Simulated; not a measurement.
# Hypothetical diamond Rh under a change: uniaxial strain ε_yy = −1.48 %

The parent structure is Rh in the diamond structure (space group Fd-3m, No. 227; a = 5.436 Å; a hypothetical phase, not in the database extracts checked; relaxed with 0.1 eV smearing). Axes: x, y, z lie along the cube axes.

Now apply this change: the cell is compressed by 1.48 % along y with no lateral relaxation, atoms relaxed at fixed cell.

The values are results of PBEsol (PAW, scalar-relativistic without spin-orbit coupling), not measurements. Γ-centred 18×18×18 mesh, Fermi–Dirac width 0.1 eV.

```json
[
 {"quantity": "volume per atom", "base": "20.08 Å³", "changed": "19.78 Å³", "shift": "-0.30 Å³"},
 {"quantity": "space group", "base": "Fd-3m (No. 227)", "changed": "I4_1/amd (No. 141)", "shift": "–"},
 {"quantity": "energy relative to the base (free energy F)", "base": "0 meV/atom", "changed": "+1.9 meV/atom", "shift": "+1.9 meV/atom"},
 {"quantity": "band gap", "base": "zero", "changed": "zero", "shift": "–"},
 {"quantity": "stress (xx, yy, zz, yz, xz, xy; compression positive)", "base": "–", "changed": "(2.4, 2.1, 2.4, 0.0, 0.0, 0.0) GPa", "shift": "–"}
]
```

Cost of the whole job for the changed cell (relaxation, final SCF and bands): very roughly 30 core-seconds.

No phonon test of stability was made, but the stress is larger across the compressed axis than along it. This points to C11 < C12, so the cubic parent is probably unstable against tetragonal distortion and held only by its symmetry. The final runs are not spin-polarised. Rh has a high density of states at the Fermi level and may be magnetic at this level.
